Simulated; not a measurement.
**Habitual settings against a tight run: the (001) slab of Pt (cut from a parent of space group no. 225; 6 atoms in the cell)**

Self-consistent single point.

```
CELL_PARAMETERS angstrom
      2.79827     0.00000     0.00000
     -2.79827     2.79827     0.00000
      0.00000     0.00000    23.85790
ATOMIC_POSITIONS crystal
  Pt 0.00000 0.00000 0.37604
  Pt 0.00000 0.50000 0.29340
  Pt 0.00000 0.00000 0.54132
  Pt 0.00000 0.50000 0.45868
  Pt 0.00000 0.00000 0.70660
  Pt 0.00000 0.50000 0.62396
```

Method: PBE, PAW files (plane waves).

Base settings: basis.ecutwfc = 420 eV; kpoints.mp_grid.grid = 16 16 1; hamiltonian.xc = pbe; hamiltonian.pseudopotentials = {kind: paw} (the program's default PAW files); scf.occupations.method = cold; scf.occupations.width = 0.136 eV.

Tight run (finer mesh or higher cutoff; not a proven limit): basis.ecutwfc: 420 eV → 590 eV; kpoints.mp_grid.grid: 16 16 1 → 22 22 1; scf.convergence.dr2_threshold: default (1e-07 eV) → 1e-09 eV. It gave Fermi level (on the code's own zero) 8.33 eV; pressure averaged over the cell with its vacuum -1.66 GPa; largest force (vector length) 0.268 eV/Å.

Quick runs, as changes from the base:
- A: the base itself
- B: basis.ecutwfc: 420 eV → 335 eV; kpoints.mp_grid.grid: 16 16 1 → 2 2 1; scf.occupations.method: cold → fermi_dirac; scf.occupations.width: 0.136 eV → 0.2 eV; scf.convergence.dr2_threshold: default (1e-07 eV) → 0.001 eV
- C: kpoints.mp_grid.grid: 16 16 1 → 4 4 1
- D: basis.ecutwfc: 420 eV → 295 eV; kpoints.mp_grid.grid: 16 16 1 → 8 8 1
- E: basis.ecutwfc: 420 eV → 250 eV; kpoints.mp_grid.grid: 16 16 1 → 1 1 1; scf.convergence.dr2_threshold: default (1e-07 eV) → 0.001 eV
- F: basis.ecutwfc: 420 eV → 250 eV; kpoints.mp_grid.grid: 16 16 1 → 3 3 1; hamiltonian.xc: pbe → lda [LDA (PW92)]

Energies are extrapolated to zero smearing width, which holds to low order in the width alone.

Dashes: energy of F, another energy zero.

† marks runs with another functional, U, potentials or spin treatment: their distance from the tight run is not a convergence error alone.

The count of work is k-points × plane waves × bands × iterations; it is no time. 

The starting cell comes from a database of computed structures (which also holds hypothetical and non-ambient phases and stackings), without a prior relaxation at this level. The slab is cut from that crystal, and its faces are unrelaxed. Its lattice was rescaled in the plane by a random factor within 2.5 % of one. Spin polarisation is off.

| run | energy less tight (meV/atom) | largest miss in a force vector (eV/Å) | count of work / tight |
|---|---|---|---|
| A | 5.5 | 0.027 | 0.30 |
| B | 1240.4 | 1.447 | 0.0073 |
| C | -78.2 | 0.466 | 0.040 |
| D | 165.2 | 0.084 | 0.053 |
| E | -1519.2 | 0.740 | 0.0023 |
| F† | – | 1.805 | 0.0090 |

Among the runs at the tight run's level, the energy misses run from 5.5 to 1519.2 meV/atom.

Keys are those of the program.
